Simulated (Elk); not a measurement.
A self-consistent single point of RbBr (Fm-3m, 2 atoms in the cell) with Elk.

Computed with PBEsol, all-electron FP-LAPW, Elk's shipped species files, APW+lo basis with extra local orbitals (Elk 10.2.4).

```
RbBr
1.0
    0.00000     3.45249     3.45249
    3.45249     0.00000     3.45249
    3.45249     3.45249     0.00000
Rb Br
1 1
Direct
  0.00000   0.00000   0.00000
  0.50000   0.50000   0.50000
```

Reference input (self-consistent single point, DFT, PBE, all-electron FP-LAPW, Elk's shipped species files, APW+lo basis with extra local orbitals): xctype = 20; rgkmax = 8; stype = 0; swidth = 0.0001 Ha; ngridk = 7 7 7; tforce = true; gmaxvr = 18 1/bohr; lmaxapw = 10; lmaxo = 8; nxlo = 2; lorbcnd = true; lradstp = 2. This run's input differs from it in these lines:

```diff
@@ -4,3 +4,3 @@
 xctype
-  20
+  22
```

Output, abridged:

```
│ Self-consistent loop started │
│ Loop number : 1 │
 total energy                :     -5593.22229493
│ Loop number : 2 │
 total energy                :     -5593.12466941
RMS change in Kohn-Sham potential (target) :   0.1050572547     (  0.1000000000E-05)
Absolute change in total energy (target)   :   0.9762552346E-01 (  0.1000000000E-03)
│ Loop number : 3 │
 total energy                :     -5592.44684664
RMS change in Kohn-Sham potential (target) :   0.9637069098E-01 (  0.1000000000E-05)
Absolute change in total energy (target)   :   0.7022291415     (  0.1000000000E-03)
│ Loop number : 4 │
   [... lines left out ...]
Absolute change in total energy (target)   :   0.1371173566E-02 (  0.1000000000E-03)
│ Loop number : 13 │
 total energy                :     -5584.71258754
RMS change in Kohn-Sham potential (target) :   0.2684060695E-06 (  0.1000000000E-05)
Absolute change in total energy (target)   :   0.3266267559E-03 (  0.1000000000E-03)
│ Loop number : 14 │
 total energy                :     -5584.71258550
RMS change in Kohn-Sham potential (target) :   0.6996616277E-07 (  0.1000000000E-05)
Absolute change in total energy (target)   :   0.8369550142E-04 (  0.1000000000E-03)
Convergence targets achieved

│ Loop number : 15 │

Energies :
 Fermi                       :    -0.389873663278E-02
 total energy                :     -5584.71258218

Density of states at Fermi energy :   0.8306604462E-05
 (states/Hartree/unit cell)

Estimated indirect band gap :   0.1532492100
 from k-point      1 to k-point      1
Estimated direct band gap   :   0.1532492100
 at k-point      1

Charges :
 core                        :    46.00000000
 valence                     :    26.00000000
 interstitial                :    3.096653848
 muffin-tins (core leakage)
  species :    1 (Rb)
   atom    1                 :    35.39453658     (  0.9315075068E-04)
  species :    2 (Br)
   atom    1                 :    33.50880958     (  0.2360750652E-04)
 total in muffin-tins        :    68.90334615
   [... lines left out ...]
   total force               :     0.00000000    0.00000000    0.00000000
   total magnitude           :     0.00000000
 species :    2 (Br)
  atom :    1
   Hellmann-Feynman          :    -0.00000000   -0.00000000    0.00000000
   IBS                       :     0.00000000    0.00000000   -0.00000000
   total force               :    -0.00000000   -0.00000000   -0.00000000
   total magnitude           :     0.00000000
```

The run converged in 15 iterations. The count includes the last loop, which Elk runs after its targets are met. Against the reference run the gap on the mesh goes from 4.316 to 4.170 eV.

The starting cell comes from a database of computed structures (which also holds hypothetical and non-ambient phases and stackings), without a prior relaxation at this level. Its lattice was rescaled by a random factor within 2.5 % of one. Values depend on the basis (sphere radii, cutoffs, local orbitals), which need not be converged.

Cost on one core of a shared machine: roughly 50 s.
